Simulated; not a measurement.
Start from TiSe$_{2}$ in the CdI2 type structure (space group P-3m1, No. 164; layered, stacked along the Cartesian z axis).

```xyz
3
Lattice="3.4810 0.0000 0.0000 -1.7405 3.0147 0.0000 0.0000 0.0000 5.8719" Properties=species:S:1:pos:R:3 pbc="T T T"
Ti     0.0000     0.0000     0.0000
Se     1.7405     1.0049     1.5540
Se     0.0000     2.0098     4.3179
```

The values are results of PBE-D3(BJ)/PAW, spin-orbit coupling left out, not measurements.

For the base:

| Quantity | Result |
|---|---|
| Density | 5.55 g/cm³ |

Perturbation: the layers are restacked (two layers a cell, second shifted by a/√3 one way, start P-3m1; a/√3 is a third of the long diagonal of a hexagonal layer's cell, and shifts in brackets are in units of the in-plane vectors) and relaxed.

Starting cell:

```yaml
crystal:
  lattice:
    - [-1.74052, -3.01467, 0.00000]
    - [-1.74052, 3.01467, 0.00000]
    - [0.00000, 0.00000, -11.74372]
  atoms:
    - { symbol: Se, position: [0.33333, 0.66667, 0.00000] }
    - { symbol: Ti, position: [0.00000, 0.00000, 0.86767] }
    - { symbol: Se, position: [0.66667, 0.33333, 0.73535] }
    - { symbol: Se, position: [0.66667, 0.33333, 0.50000] }
    - { symbol: Ti, position: [0.33333, 0.66667, 0.36767] }
    - { symbol: Se, position: [0.00000, 0.00000, 0.23535] }
```

Question: What happens to the energy relative to the base and density?

Answer: The energy increases by 0.03 eV/atom; the density drops by 0.391 g/cm³ to 5.15 g/cm³.

Whether these cells are dynamically stable was not tested. The final runs are not spin-polarised.
